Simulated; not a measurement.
**Fe2As under a change: As → Ge**

Base system: Fe$_{2}$As (space group P4/nmm, No. 129; a = 3.570 Å, c = 5.765 Å; ferromagnetic).

The change: Ge takes the place of As on all its sites, then cell and atoms are relaxed.

Computed with PBEsol (plane waves to 420 eV, PAW, no spin-orbit coupling). Γ-centred 13×13×8 mesh, Fermi–Dirac width 0.05 eV.

```json
{
 "volume_per_atom": "12.25 Å³ (base 12.25 Å³)",
 "density": "8.33 g/cm³ (base 8.43 g/cm³)",
 "lattice_parameter_a": "3.455 Å (base 3.570 Å)",
 "c/a ratio": "1.783 (base 1.615)",
 "space_group": "P4/nmm (No. 129) (base P4/nmm (No. 129))",
 "shortest_interatomic_distance": "2.366 Å (base 2.354 Å)",
 "band_gap": "zero (base zero)",
 "magnetic_state": "ferromagnetic (base ferromagnetic)",
 "largest_site_moment": "2.02 μB (base 2.15 μB)"
}
```

Cost of the whole job for the changed cell (relaxation, final SCF and bands): around 14 core-minutes (rough).

The largest moment sits on different Fe sites in the two cells, so its fall doesn't mean weaker magnetism: the total moment rises from 6.30 to 7.67 μB per cell. The magnetic state is the one reached from the starting moments; only ferromagnetic starts were run. Real Fe2As is antiferromagnetic, with a magnetic cell doubled along c that the cell used here can't hold. Stability against distortions was not tested. As relaxed here, Fe2Ge is a hypothetical phase, not in the database extracts checked.

The program is a code for electronic structure.
